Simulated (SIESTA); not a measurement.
SIESTA run on CuNiPd (P3m1, 3 atoms in the cell): self-consistent single point.

Level of theory: GGA PBEsol, numerical atomic orbitals DZP, PseudoDojo PBEsol standard norm-conserving potentials (rewritten from UPF to PSML) run with SIESTA.

The change in words: lattice scaled by 0.985. Reference geometry:
```xyz
3
Lattice="2.6972 0.0000 0.0000 -1.3486 2.3359 0.0000 0.0000 0.0000 6.4437" Properties=species:S:1:pos:R:3 pbc="T T T"
Cu     0.0000     0.0000     0.0820
Ni     1.3486     0.7786     2.0766
Pd     0.0000     1.5572     4.2850
```
Moments meant for the start (each program seeds them in its own way; μB, in the order of the atoms Cu Ni Pd): 0.0 2.0 0.0.

Reference input (self-consistent single point, DFT, GGA PBEsol, numerical atomic orbitals DZP, PseudoDojo PBEsol standard norm-conserving potentials (rewritten from UPF to PSML)): XC.functional = GGA; XC.authors = PBEsol; potentials = PseudoDojo PBEsol standard; PAO.BasisSize = DZP; PAO.EnergyShift = 0.01 Ry; MeshCutoff = 300 Ry; kgrid.MonkhorstPack = 12 12 4; OccupationFunction = MP; OccupationMPOrder = 1; ElectronicTemperature = 272 meV; Spin = polarized; DM.InitSpin = [1 +0.00, 2 +2.00, 3 +0.00]. This run's input differs from it in these lines:

```diff
@@ -13,5 +13,5 @@
 %block LatticeVectors
-     2.697216000    0.000000000    0.000000000
-    -1.348608000    2.335858000    0.000000000
-     0.000000000    0.000000000    6.443665000
+     2.656758000    0.000000000    0.000000000
+    -1.328379000    2.300820000    0.000000000
+     0.000000000    0.000000000    6.347010000
 %endblock LatticeVectors
@@ -19,5 +19,5 @@
 %block AtomicCoordinatesAndAtomicSpecies
-     0.000000000    0.000000000    0.082027855  1
-     1.348609349    0.778618555    2.076599920  2
-    -0.000001349    1.557239445    4.284972788  3
+     0.000000000    0.000000000    0.080797437  1
+     1.328380328    0.766939233    2.045450913  2
+    -0.000001328    1.533880767    4.220698180  3
 %endblock AtomicCoordinatesAndAtomicSpecies
```

Output, abridged:

```
        iscf     Eharris(eV)        E_KS(eV)     FreeEng(eV)     dDmax    Ef(eV) dHmax(eV)
   scf:    1   -12602.847786   -13129.060695   -13129.072347  1.355106  1.808895119.403316
     spin moment: {S} , |S| = {        0.0        0.0    0.21674 }     0.21674
   scf:    2   -12991.358305   -13288.344116   -13288.358409  0.910125  0.061249 70.803214
     spin moment: {S} , |S| = {        0.0        0.0    2.28417 }     2.28417
   scf:    3   -13321.985103   -13362.933183   -13362.938478  0.637193 -1.983031 28.019252
     spin moment: {S} , |S| = {        0.0        0.0    0.76055 }     0.76055
   [... lines left out ...]
     spin moment: {S} , |S| = {        0.0        0.0    0.68547 }     0.68547
   scf:   24   -13383.438766   -13383.438774   -13383.450177  0.000042 -3.685672  0.001235
     spin moment: {S} , |S| = {        0.0        0.0    0.68552 }     0.68552
   scf:   25   -13383.438759   -13383.438767   -13383.450177  0.000041 -3.685625  0.001000
     spin moment: {S} , |S| = {        0.0        0.0    0.68558 }     0.68558
   scf:   26   -13383.438752   -13383.438760   -13383.450177  0.000028 -3.685590  0.000681
     spin moment: {S} , |S| = {        0.0        0.0    0.68561 }     0.68561
SCF Convergence by DM+H criterion
max |DM_out - DM_in|         :     0.0000280655
max |H_out - H_in|      (eV) :     0.0006808843
SCF cycle converged after 26 iterations

Using DM_out to compute the final energy and forces

siesta: E_KS(eV) =           -13383.4388

siesta: E_KS - E_eggbox =    -13383.4388

siesta: Atomic forces (eV/Ang):
     1   -0.000006    0.000004   -0.342232
     2    0.000015   -0.000009    0.273833
     3   -0.000015    0.000009    0.038881
   Tot   -0.000007    0.000004   -0.029518
   Max    0.342232
   Res    0.146674    sqrt( Sum f_i^2 / 3N )
   Max    0.342232    constrained

Stress tensor Voigt[x,y,z,yz,xz,xy] (kbar):      100.74      101.54      125.84        0.01       -0.01        0.69
(Free)E + p*V (eV/cell)   -13386.0987
Target enthalpy (eV/cell)   -13383.4502

   [... lines left out ...]
siesta: FreeEng =    -13383.450177
siesta: Cell volume =         38.797507 Ang**3
siesta:        -109.37494945       -119.82338387  kBar
   [... lines left out ...]
              0.128   0.792   0.788   0.778   0.788   0.792   0.072   0.111

              0.079   0.111   0.072

mulliken: Qtot =       27.157

Mulliken Atomic Populations:
Atom #   charge [q] valence [e]      Sz [e]  Species
     1    -0.085387   19.085387   -0.009201  Cu
     2     0.244382   17.755618    0.629888  Ni
     3    -0.158995   18.158995    0.064927  Pd
 Total     0.000000                0.685614
```

The run converged in 26 iterations. Against the reference run the free energy falls by 55.3 meV/atom, the pressure goes from -16.47 to -10.94 GPa, the largest force hardly changes (0.345 to 0.342 eV/Å) and the size of the net moment moves little (0.24 to 0.23 μB/atom).

The starting cell comes from a database of computed structures (which also holds hypothetical and non-ambient phases and stackings), without a prior relaxation at this level. Its lattice was rescaled by a random factor within 2.5 % of one. For this run, on top of that: lattice scaled by 0.985. With one magnetic atom in the cell only a parallel order is possible. Values carry the incompleteness of an atom-centred basis.

Cost on one core of a shared machine: roughly 3 min.
